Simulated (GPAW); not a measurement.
σxx against uniaxial strain in bcc Ta (space group 229): C11 (GPAW, PBE)

```xyz
1
Lattice="-1.6358 1.6607 1.6607 1.6358 -1.6607 1.6607 1.6358 1.6607 -1.6607" Properties=species:S:1:pos:R:3 pbc="T T T"
Ta     0.0000     0.0000     0.0000
```

Computed with PBE, GPAW PAW datasets PBE (gpaw-data 1.0.1) (plane waves; GPAW 25.7.0). Settings: mode = pw; ecut = 585 eV; xc = PBE; kpts = 36 36 36; mesh shift (steps) = 0 0 0; occupations.name = fermi-dirac; occupations.width = 0.05 eV; nbands = -5; convergence.density = 1e-06 e/electron; convergence.energy = 1e-06 eV/electron; symmetry.symmorphic = false; symmetry.tolerance = 0.0005; maxiter = 100. The cell above is the first row's. The rows stretch one cube axis (x) by the strain ε and hold the other two. Stress is positive in tension. In all rows the k mesh is held.

| ε (%) | σxx (GPa) |
|---|---|
| -1.5 | ? |
| -1.0 | -2.64 |
| -0.5 | -1.25 |
| 0.0 | 0.10 |
| 0.5 | 1.40 |
| 1.0 | 2.66 |
| 1.5 | 3.88 |
| 2.0 | 5.05 |

Fit σxx of the 7 rows that show it with a parabola. Least squares gives σxx = 0.098 + 2.6507·ε - 0.0871·ε². Residuals (row less fit): 0.000, -0.001, 0.002, -0.002, -0.002, 0.002, -0.001; standard error 0.002 (degrees of freedom: 4). The slope at ε = 0, 2.6507 GPa per cent, gives C11 ≈ 100 × 2.6507 = 265 GPa, for the static lattice.

Predict the withheld σxx at ε = -1.5 from the fit, and compare with the calculation.

σxx = 0.098 + 2.6507 × (-1.5) - 0.0871 × (-1.5)² = -4.074 GPa. The calculation gives -4.07 GPa, which the fit meets to the printed digits. The row lies outside the fitted rows, so this is an extrapolation.

Carrying the step between the two nearest rows on in a straight line would have given -4.03, off by 0.04; series whose last step already gives the withheld value aren't shown. The reference cell has the volume at which an earlier scan in this program and functional put its minimum by a fit. The unstrained cell stands at a pressure of -0.10 GPa, and the constants belong to that pressure. Spin polarisation is off. Spin-orbit coupling is off. Without a gap such slopes are sensitive to mesh and smearing. Cutoffs and mesh are single choices, not tested for convergence of this quantity. Series with a scatter that would blur these digits, or in which a gap closes, are not shown. Strain series were run only where this level's volume lies within 10 % of a first guess from the measured size.
